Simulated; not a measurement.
## A computed series for TiSi2: response to strain

The parent structure is TiSi2 (space group Fddd, No. 70; a = 4.8062 Å, b = 8.2647 Å, c = 8.5654 Å). Axes: x, y, z lie along a, b, c of the conventional cell.

Strains are applied to the cell and any free atomic positions relax; under biaxial strain the out-of-plane vector relaxes too; under stress the whole cell relaxes.

Computed with Kohn–Sham DFT with the PBE functional, run with PAW and 420 eV plane waves, no spin-orbit coupling.

Notes on the quantities. energy relative to the base: free energy F; pressure: mean of the normal stresses, compression positive.

| variant | volume per atom | energy relative to the base | pressure |
|---|---|---|---|
| base | 14.18 Å³ | 0 meV/atom | 0.0 GPa |
| biaxial strain −4.33 %, plane normal [001], relaxed out of plane | 13.13 Å³ | +62 meV/atom | ___ |
| biaxial strain −0.48 %, plane normal [001], relaxed out of plane | 14.06 Å³ | +0.7 meV/atom | ___ |
| biaxial strain +1.93 %, plane normal [001], relaxed out of plane | ___ | +9.6 meV/atom | -3.6 GPa |
| isotropic strain −5.34 % | 12.02 Å³ | +195 meV/atom | 33.5 GPa |
| uniaxial strain ε_xx = +1.75 % | 14.42 Å³ | ___ | -2.3 GPa |
| uniaxial stress, 2 GPa compression along x | 14.11 Å³ | +0.6 meV/atom | – |
| tensor shear ε_yz = +0.81 % | 14.18 Å³ | +0.9 meV/atom | 0.0 GPa |

Question: Some entries are withheld; estimate them.

Answer: 
- biaxial strain −4.33 %, plane normal [001], relaxed out of plane, pressure: 12.0 GPa
- biaxial strain −0.48 %, plane normal [001], relaxed out of plane, pressure: 1.1 GPa
- biaxial strain +1.93 %, plane normal [001], relaxed out of plane, volume per atom: 14.64 Å³
- uniaxial strain ε_xx = +1.75 %, energy relative to the base: +4.0 meV/atom

Without a gap, meshes like the base's 13×13×13 leave anisotropic stresses uncertain by several tenths of a GPa, and small strain energies with them. Stability under load was not tested beyond the relaxation. The final runs are not spin-polarised.
